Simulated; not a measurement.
# Sensitivity of a calculation on a (110) slab of ScAl3 (cut from a parent of space group no. 221; 8 atoms in the cell) to its settings

```xyz
8
Lattice="4.0878 0.0000 0.0000 0.0000 5.7810 0.0000 0.0000 0.0000 18.3358" Properties=species:S:1:pos:R:3 pbc="T T T"
Sc     0.0205     3.5685     8.4292
Sc     0.0125     0.7334    11.3275
Al     2.0314     5.0075     6.9826
Al     2.0162     2.1899     6.9636
Al     0.0020     0.7030     8.4810
Al     2.0717     2.2274     9.8765
Al     2.0514     5.0834     9.9523
Al    -0.0301     3.6109    11.3306
```

Base run A: PBE, PAW files run with an electronic-structure code, self-consistent single point.

Its settings: basis.ecutwfc = 420 eV; kpoints.mp_grid.grid = 7 5 1; hamiltonian.xc = pbe; hamiltonian.pseudopotentials = {kind: paw} (the program's default PAW files); scf.occupations.method = fermi_dirac; scf.occupations.width = 0.1 eV; efield.axis = 3; efield.dipole_correction = true.

The starting cell comes from a database of computed structures (which also holds hypothetical and non-ambient phases and stackings), without a prior relaxation at this level. The slab is cut from that crystal, and its faces are unrelaxed. Its atoms were displaced at random. In the base run, forces exceed 1 eV/Å.

ΔF is the free energy per atom less that of run A. A dash stands where there is no value to compare (another energy zero or no entropy term, no result, no spin, no clean gap, or a mesh too coarse for one). Absolute energies have different zeros for different potentials, functionals, Hubbard and dispersion terms and are not compared across them.

Run A gave: largest force (eV/Å) 1.082; k-points 18; valence electrons 40.

Runs:
- B: scf.occupations.method: fermi_dirac → methfessel_paxton
- C: vacuum of 10 angstrom (first run: 14 Å)
- D: 1 x 2 x 1 supercell, mesh divided and rounded up; kpoints.mp_grid.grid: 7 5 1 → 7 3 1
- E: scf.occupations.width: 0.1 eV → 0.025 eV
- F: hamiltonian.xc: pbe → rpbe; hamiltonian.dispersion: default → d4 [RPBE-D4]
- G: scf.algorithm: default → direct_min
- H: crystal.periodic: default → 1 1 0
- I: scf.mixing.algorithm: default (the program chose MSR1) → anderson; scf.mixing.beta: default → 0.1

Problem. What does run E change against A?

Solution. The free energy goes up by 10.0 meV/atom and the largest force goes from 1.082 to 1.110 eV/Å.

Problem. What does run B change against A?

Solution. The free energy goes up by 10.7 meV/atom and the largest force goes from 1.082 to 1.109 eV/Å.

```csv
run,ΔF (meV/atom),largest force (eV/Å),k-points,valence electrons
A,0.00,1.082,18,40
B,10.7,1.109,18,40
C,0.19,1.081,18,40
D,-1.86,1.075,11,80
E,10.0,1.110,18,40
F,–,1.075,18,40
G,0.00,1.082,18,40
H,0.00,1.082,18,40
I,0.00,1.082,18,40
```

Keys are those of the program.
